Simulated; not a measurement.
Consider BeTe in the zinc blende structure (space group F-43m, No. 216; a = 5.657 Å).

The other end (x = 1) is SrTe in the zinc blende structure (space group F-43m, No. 216; a hypothetical phase, not in the database extracts checked): 51.65 Å³/atom, gap 3.23 eV; this end may not be an ambient phase.

Method: plane-wave PAW DFT at the r2SCAN level (unnamed code 500 eV), no spin-orbit coupling.

Base values:

Band gap: 2.38 eV
Electron mass: 2.1 mₑ along k, 0.25 mₑ across (at X)
Volume per atom: 22.63 Å³

Modification: Sr replaces 25.0 % of the Be, ordered in a cell of 8 atoms (starting symmetry P-43m) and fully relaxed.

Tabulated Pauling electronegativity and covalent radius: Be 1.57, 0.96 Å; Sr 0.95, 1.95 Å.

Starting cell:

```xyz
8
Lattice="-6.2064 0.0000 0.0000 0.0000 -6.2064 0.0000 0.0000 0.0000 6.2064" Properties=species:S:1:pos:R:3 pbc="T T T"
Te    -1.5516    -1.5516     4.6548
Te    -4.6548    -1.5516     1.5516
Te    -1.5516    -4.6548     1.5516
Te    -4.6548    -4.6548     4.6548
Be     0.0000     0.0000     0.0000
Be    -3.1032    -6.2064     3.1032
Be    -6.2064    -3.1032     3.1032
Sr    -3.1032    -3.1032     0.0000
```

Question: What does the calculation give for the band gap after the change?

Answer: The band gap drops by 0.142 eV (2.38 eV → 2.23 eV).

Question: Predict the new gap character.

Answer: The gap character (in this cell's own zone, which can be folded) is direct at Γ.

Question: Predict the new electron mass.

Answer: The electron mass goes from 2.1 mₑ along k, 0.25 mₑ across (at X) to 0.37 mₑ (at Γ).

Question: How does this affect the volume per atom?

Answer: The volume per atom rises by 6.60 Å³, from 22.63 Å³ to 29.23 Å³.

Each cell is one ordered arrangement of few atoms, which overstates ordering effects compared with a random alloy. Spin-orbit coupling, missing from the scalar runs, can matter with Te. Masses are band curvatures over ±0.01 Å⁻¹ around the edge. Along k means along the line from Γ to the band edge. Whether these cells are dynamically stable was not tested. k-point labels follow each cell's own Brillouin zone.
